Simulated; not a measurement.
**PbS: isotropic strain +0.65 %**

Take PbS (space group Cmcm, No. 63; a = 4.112 Å, b = 11.627 Å, c = 4.268 Å; a cell from a computed database, its experimental status unchecked; a molecular crystal) as the base.

Now apply this change: an isotropic linear strain of +0.65 %; the atoms relax in the strained cell.

Level of theory: PBE-D3(BJ), PAW, cutoff 420 eV, no spin-orbit coupling. Γ-centred 9×9×8 mesh, Fermi–Dirac width 0.05 eV.

* **Volume per atom**: 26.01 Å³ (base 25.50 Å³)
* **Space group**: Cmcm (No. 63) (base Cmcm (No. 63))
* **Energy relative to the base (free energy F)**: +1.3 meV/atom
* **Pressure (mean of the normal stresses, compression positive)**: -0.80 GPa (base 0.00 GPa)
* **Band gap**: 1.09 eV (base 1.06 eV)
* **Gap character**: indirect, k = (0.444, -0.444, 3/8) in the run's primitive reciprocal basis → Σ₀–Γ (27 % along) (base indirect, k = (0.444, -0.444, 3/8) in the run's primitive reciprocal basis → Σ₀–Γ (27 % along))
* **Smallest direct gap**: 1.11 eV (base 1.09 eV)
* **Mean gap deformation potential ΔEg/Δln V**: +1.5 eV
* **Width of the top valence band**: 2.07 eV (base 2.15 eV)
* **Largest internal atomic displacement**: 0.014 Å

Final structure:

```
CELL_PARAMETERS angstrom
      2.06923    -5.85104     0.00000
      2.06923     5.85104     0.00000
      0.00000     0.00000     4.29590
ATOMIC_POSITIONS crystal
  Pb 0.87196 0.12804 0.75000
  Pb 0.12804 0.87196 0.25000
  S  0.64092 0.35908 0.75000
  S  0.35908 0.64092 0.25000
```

Cost of the whole job for the changed cell (relaxation, final SCF and bands): around 90 core-seconds (rough).

Spin-orbit coupling, missing from the scalar runs, can matter with Pb. Stability against distortions was not tested. The program warned that a D3 coordination switch lies within reach, so dispersion energies are less smooth here. This is not the structure that PbS has at room temperature and ambient pressure.
